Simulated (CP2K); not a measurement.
Worked example: self-consistent single point of Mg3Sb2 (P-3m1, 5 atoms in the cell) in CP2K.

Method: PBE, GPW, DZVP-MOLOPT-SR-GTH basis, GTH-PBE potentials (GTH_POTENTIALS) (CP2K).

The change in words: lattice scaled by 0.98. Reference geometry:
```
Mg3Sb2
1.0
    4.50256     0.00000     0.00000
   -2.25128     3.89933     0.00000
    0.00000     0.00000     7.13391
Mg Sb
3 2
Direct
  0.00000   0.00000   0.00000
  0.33333   0.66667   0.36662
  0.66667   0.33333   0.63338
  0.33333   0.66667   0.77187
  0.66667   0.33333   0.22813
```

Reference input (self-consistent single point, DFT PBE, GPW, DZVP-MOLOPT-SR-GTH basis, GTH-PBE potentials (GTH_POTENTIALS)): CUTOFF = 1000 Ry; REL_CUTOFF = 50 Ry; SMEAR/METHOD = FERMI_DIRAC; ELECTRONIC_TEMPERATURE = 580.23 K; KPOINTS/SCHEME = MONKHORST-PACK 7 7 4; GAMMA_CENTERED = T; XC_FUNCTIONAL = PBE; Mg/BASIS_SET = DZVP-MOLOPT-SR-GTH; Mg/POTENTIAL = GTH-PBE-q10; Sb/BASIS_SET = DZVP-MOLOPT-SR-GTH; Sb/POTENTIAL = GTH-PBE-q5; METHOD = GPW. This run's input differs from it in these lines:

```diff
@@ -64,5 +64,5 @@
     &CELL
-      A 4.50256000 0.00000000 0.00000000
-      B -2.25128000 3.89933100 0.00000000
-      C 0.00000000 0.00000000 7.13390500
+      A 4.41250900 0.00000000 0.00000000
+      B -2.20625400 3.82134400 0.00000000
+      C 0.00000000 0.00000000 6.99122700
       PERIODIC XYZ
@@ -71,6 +71,6 @@
       Mg       0.00000000     0.00000000     0.00000000
-      Mg      -0.00000225     2.59955530     2.61543225
-      Mg       2.25128225     1.29977570     4.51847275
-      Sb      -0.00000225     2.59955530     5.50644725
-      Sb       2.25128225     1.29977570     1.62745775
+      Mg      -0.00000187     2.54756394     2.56312364
+      Mg       2.20625687     1.27378006     4.42810336
+      Sb      -0.00000187     2.54756394     5.39631838
+      Sb       2.20625687     1.27378006     1.59490862
     &END COORD
```

The program printed (abridged):

```
 SCF WAVEFUNCTION OPTIMIZATION

  Step     Update method      Time    Convergence         Total energy    Change
     1 NoMix/Diag. 0.40E+00      -     1.69752049      -201.6408454019 -2.02E+02
     2 Broy./Diag. 0.40E+00      -     0.04302302      -200.8948673491  7.46E-01
     3 Broy./Diag. 0.40E+00      -     0.09618217      -200.9734492439 -7.86E-02
     4 Broy./Diag. 0.40E+00      -     0.00560982      -200.9683828076  5.07E-03
     5 Broy./Diag. 0.40E+00      -     0.00260924      -200.9929341595 -2.46E-02
     6 Broy./Diag. 0.40E+00      -     0.00072816      -200.9685387089  2.44E-02
   [... 3 lines left out ...]
    10 Broy./Diag. 0.40E+00      -     0.00003997      -200.9563821408  7.83E-05
    11 Broy./Diag. 0.40E+00      -     0.00000246      -200.9563652534  1.69E-05
    12 Broy./Diag. 0.40E+00      -     0.00000130      -200.9563786444 -1.34E-05
    13 Broy./Diag. 0.40E+00      -     0.00000034      -200.9563797942 -1.15E-06
  *** SCF run converged in    13 steps ***

  Overlap energy of the core charge distribution:               0.00000000000001
  Self energy of the core charge distribution:               -462.94645390954577
  Core Hamiltonian energy:                                    135.02586527636888
  Hartree energy:                                             155.75282323690800
  Exchange-correlation energy:                                -28.78858542896674
  Electronic entropic energy:                                  -0.00002896905822
  Fermi energy:                                                 0.22245376503542

  Total energy:                                              -200.95637979423762
  Total energy (extrapolated to T->0):                       -200.95636530970850

   [... lines left out ...]

 STRESS| Analytical stress tensor [bar]
 STRESS|                        x                   y                   z
 STRESS|      x        9.01035029110E+04  -5.65408725323E+02  -1.65074928746E+01
 STRESS|      y       -5.65408725323E+02   8.94508356333E+04   9.53997760206E+00
 STRESS|      z       -1.65074928746E+01   9.53997760206E+00   8.46375633984E+04
 STRESS| 1/3 Trace                                             8.80639673142E+04
```

The run converged in 13 iterations. Against the reference run the free energy rises by 61.2 meV/atom, the pressure goes from 4.69 to 8.81 GPa and the largest force goes from 0.300 to 0.477 eV/Å.

The starting cell comes from a database of computed structures (which also holds hypothetical and non-ambient phases and stackings), without a prior relaxation at this level. Its lattice was rescaled by a random factor within 2.5 % of one. For this run, on top of that: lattice scaled by 0.98. Values carry the incompleteness of an atom-centred basis. With a pressure of about 9 GPa the cell is away from its equilibrium volume at this level. The run gives no clean gap (levels at the Fermi energy touch, overlap or are partly filled at this smearing), which alone does not show that the compound is a metal.

Cost on one core of a shared machine: roughly 30 s.
